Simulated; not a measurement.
Starting geometry of a relaxation of a model of amorphous In₉Ga₉Zn₉O₃₇K₂, as a machine-learned potential (CHGNet) left it. It is a model cell: composition and starting density were chosen by hand, and all elements were melted together.

```
Ga9In9K2Zn9O37
1.0
    9.51084     0.00000     0.00000
    0.00000     9.51084     0.00000
    0.00000     0.00000     9.51084
In Ga Zn O K
9 9 9 37 2
Cartesian
  0.68052   4.43492   1.61351
  8.65335   9.12833   8.58199
  4.57254   9.36653   9.32891
  4.17091   6.44417   1.26824
  5.65452   4.48582   7.98939
  7.38939   6.61203   6.09443
  7.38608   1.92553   0.68231
  4.42747   1.39377   6.17233
  2.28523   2.53668   3.82669
  7.47021   9.31211   5.12176
  8.93923   4.45146   8.29257
  6.07557   2.23024   3.55941
  1.29700   7.15991   5.86311
  1.62533   6.89176   8.73236
  0.79446   0.59370   6.17677
  2.79094   5.87629   3.74145
  7.69086   2.32773   6.76593
  6.34597   8.51709   2.37453
  7.98506   6.46540   0.52684
  9.41986   4.41430   4.73526
  5.03394   4.62399   4.99942
  4.12203   3.08257   0.91984
  1.71929   1.32571   0.91761
  6.70736   5.00861   2.62455
  9.24093   1.18182   2.96499
  3.33026   9.19095   3.45423
  4.02610   7.31787   6.98921
  4.58034   5.54140   3.32668
  3.36595   1.52856   9.37056
  2.37257   3.16126   1.77049
  4.34691   1.51209   3.98526
  9.13531   1.34838   7.43161
  5.90449   3.02062   1.78992
  8.77417   3.42595   0.29035
  0.99683   5.12914   9.01901
  6.59765   2.58655   8.24218
  3.30891   7.60400   9.18321
  2.26718   1.57785   5.78246
  6.62777   1.43423   5.51608
  8.75418   3.84720   6.54552
  9.24315   0.16235   4.70834
  1.77777   0.63724   2.83044
  0.12400   3.06614   3.38337
  5.41524   6.02889   6.42360
  2.05958   4.50480   4.71359
  6.68275   9.39284   0.29293
  8.54765   5.60105   2.20847
  2.57294   7.61453   4.52277
  9.28067   6.35595   5.18290
  2.37683   6.25995   7.04483
  4.56995   9.14728   7.19814
  1.00689   8.51855   7.12452
  6.75583   7.89432   4.18222
  7.54324   8.52463   6.84701
  4.50187   8.65399   1.98805
  4.29448   4.78181   9.47336
  6.30362   6.78264   1.48788
  7.13908   0.77042   2.87947
  6.72199   3.86470   4.25206
  2.14547   6.11720   2.02257
  4.57418   3.43696   6.45637
  0.05030   7.54995   0.01920
  7.49991   5.68541   8.22875
  9.31064   0.79002   0.89205
  0.29148   7.83662   2.69500
  2.30009   3.57124   7.54408
```

Method: PBE, scalar-relativistic without spin-orbit coupling (plane waves to 420 eV, PAW). Sampling: the zone centre alone; Fermi-Dirac width 0.02 eV; no spin polarisation. The cell may change its shape at fixed volume.

Cut-offs for bonds: In-In 3.12 Å, In-Ga 2.90 Å, In-Zn 2.90 Å, In-O 2.62 Å, In-K 3.79 Å, Ga-Ga 2.68 Å, Ga-Zn 2.68 Å, Ga-O 2.44 Å, Ga-K 3.58 Å, Zn-Zn 2.68 Å, Zn-O 2.38 Å, Zn-K 3.58 Å, O-O 1.58 Å, O-K 3.23 Å, K-K 4.47 Å. Two cations that share two anions don't count as bonded, nor two that share one unless they lie closer than In-In 3.04 Å, In-Ga 2.82 Å, In-Zn 2.82 Å, In-K 3.69 Å, Ga-Ga 2.61 Å, Ga-Zn 2.61 Å, Ga-K 3.48 Å, Zn-Zn 2.61 Å, Zn-K 3.48 Å, K-K 4.34 Å.

**Question.** What does the relaxation do?

**Answer.** The energy falls by 15 meV/atom in 17 steps, and the largest force component goes from 0.40 to 0.020 eV/Å. The run converged. Stress components of up to 4.1 GPa stay. Mean coordination at one set of cut-offs (metal atoms count anions alone where O, N, F or Cl are present): In 5.56 to 5.44, Ga 4.33 to 4.33, Zn 4.22 to 4.22, O 3.86 to 3.84, K 8.00 to 8.00.

**Question.** Which 12 atoms move most, and how (Å, apart from the cell's own change and a common shift)?

**Answer.** 
```json
[
 {"atom": "O45", "dx": "0.66", "dy": "-0.06", "dz": "-0.01"},
 {"atom": "Zn20", "dx": "-0.56", "dy": "-0.13", "dz": "-0.06"},
 {"atom": "O57", "dx": "0.13", "dy": "0.34", "dz": "-0.20"},
 {"atom": "In2", "dx": "-0.26", "dy": "0.00", "dz": "0.19"},
 {"atom": "O28", "dx": "0.24", "dy": "0.08", "dz": "-0.19"},
 {"atom": "O34", "dx": "0.21", "dy": "-0.12", "dz": "-0.09"},
 {"atom": "Ga14", "dx": "-0.07", "dy": "0.16", "dz": "-0.19"},
 {"atom": "O46", "dx": "-0.14", "dy": "0.20", "dz": "-0.02"},
 {"atom": "Ga16", "dx": "0.22", "dy": "0.07", "dz": "-0.07"},
 {"atom": "Ga17", "dx": "0.07", "dy": "-0.11", "dz": "0.20"},
 {"atom": "O47", "dx": "-0.06", "dy": "-0.17", "dz": "-0.14"},
 {"atom": "O40", "dx": "0.14", "dy": "-0.14", "dz": "0.06"}
]
```
